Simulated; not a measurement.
Start from Na in the bcc (W type) structure (space group Im-3m, No. 229; a = 4.1993 Å; relaxed with 0.1 eV smearing). Axes: x, y, z lie along the cube axes.

Method: DFT with PBE, PAW potentials and a 420 eV plane-wave cutoff, spin-orbit coupling left out.

Now apply this change: an isotropic linear strain of +2.00 %, atoms relaxed at fixed cell.

### Question
Predict the stress tensor and what it implies for the stiffness.

### Answer
Stress of the strained cell less that of the base (GPa, compression positive):
```
   -0.4     0.0     0.0
    0.0    -0.4     0.0
    0.0     0.0    -0.4
```

Then B = −ΔP/(ΔV/V₀) with ΔV/V₀ = 0.0612 gives secant stiffness values (nonlinear terms included at this strain): B ≈ 6.7 GPa.

No phonon test of stability was made.
